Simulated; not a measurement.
Take MgS in the rock salt structure (space group Fm-3m, No. 225) as the base.

```yaml
crystal:
  lattice:
    - [0.00000, 2.61485, 2.61485]
    - [2.61485, 0.00000, 2.61485]
    - [2.61485, 2.61485, 0.00000]
  atoms:
    - { symbol: S, position: [0.00000, 0.00000, 0.00000] }
    - { symbol: Mg, position: [0.50000, 0.50000, 0.50000] }
```

Cartesian axes are those of the cell as printed.

The values are results of DFT with PBE, PAW potentials and a 420 eV plane-wave cutoff, no spin-orbit coupling, not measurements.

Base values:

The pressure is 0.00 GPa and the valley order is X along ⟨100⟩ 2.76 eV; Γ 3.60 eV.

Perturbation: the symmetric strain tensor [0.0016 0.0007 0.0004; 0.0007 -0.0016 -0.0152; 0.0004 -0.0152 0.0072], atoms relaxed at fixed cell.

What does the calculation give for the pressure and valley order after the change?

The pressure (mean of the normal stresses, compression positive) goes from zero to -0.49 GPa; the valley order (the lowest conduction-band minima on the path, energy above the VBM, named in the base's zone) becomes X along [100] 2.56 eV; X along [010] 2.58 eV; X along [001] 2.63 eV; Γ 3.39 eV (base: X along ⟨100⟩ 2.76 eV; Γ 3.60 eV).

The levels and masses belong to the bands next to the band gap. Whether these cells are dynamically stable was not tested.
